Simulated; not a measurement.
The parent structure is HgS in the zinc blende structure (space group F-43m, No. 216).

```
CELL_PARAMETERS angstrom
      0.00000     2.99589     2.99589
      2.99589     0.00000     2.99589
      2.99589     2.99589     0.00000
ATOMIC_POSITIONS crystal
  S  0.25000 0.25000 0.25000
  Hg 0.00000 0.00000 0.00000
```

Cartesian axes are those of the cell as printed.

Level of theory: PBE/PAW, scalar-relativistic without spin-orbit coupling.

Strains are applied to the cell and any free atomic positions relax.

One change was made to it. Results:

```csv
quantity,base,after
pressure,0.0 GPa,-5.3 GPa
energy relative to the base (free energy F),0 meV/atom,+89 meV/atom
```

Problem. Which change produced these results?
(A) strain tensor (xx, yy, zz, yz, xz, xy) = (+0.62, −0.21, +0.07, +0.47, −0.31, −0.64) %
(B) isotropic strain +4.97 %
(C) isotropic strain +5.35 %

Solution. C, isotropic strain +5.35 %. For comparison, the energy relative to the base in the other runs: isotropic strain +4.97 % gives +78 meV/atom; strain tensor (xx, yy, zz, yz, xz, xy) = (+0.62, −0.21, +0.07, +0.47, −0.31, −0.64) % gives +0.7 meV/atom.

A case with no gap was solved on a k-mesh chosen for an insulator, which is coarse for it. No phonon test of stability was made. All final runs are without spin polarisation.
